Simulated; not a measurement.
A computed series for K2S: response to strain

Start from K$_{2}$S in the anti-fluorite structure (space group Fm-3m, No. 225; a = 7.462 Å). Axes: x, y, z lie along the cube axes.

Strains are applied to the cell and any free atomic positions relax; under biaxial strain the out-of-plane vector relaxes too.

Level of theory: PBE, no SOC.

Candidates:
(a) biaxial strain +3.00 %, plane normal [001], relaxed out of plane
(b) biaxial strain −2.00 %, plane normal [001], relaxed out of plane
(c) biaxial strain +2.00 %, plane normal [001], relaxed out of plane
(d) biaxial strain −0.50 %, plane normal [001], relaxed out of plane
(e) biaxial strain −1.00 %, plane normal [001], relaxed out of plane

### Question
Order them by out-of-plane strain, highest first.

### Answer
(b) biaxial strain −2.00 %, plane normal [001], relaxed out of plane (+1.28 %), (e) biaxial strain −1.00 %, plane normal [001], relaxed out of plane (+0.64 %), (d) biaxial strain −0.50 %, plane normal [001], relaxed out of plane (+0.33 %), (c) biaxial strain +2.00 %, plane normal [001], relaxed out of plane (-1.13 %), (a) biaxial strain +3.00 %, plane normal [001], relaxed out of plane (-1.66 %)

Whether these cells are dynamically stable was not tested.
